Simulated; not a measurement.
## AlCl₃ (C2/m, No. 12)

Computed with PBE-D3(BJ) (PAW).

Cell: relaxed at this level.

- interlayer binding energy: 11.5 meV/Å²
- layer repeat distance: 5.884 Å

Computed values are for the static lattice.

It cost about 8 core-minutes (a rough figure) of CPU time.
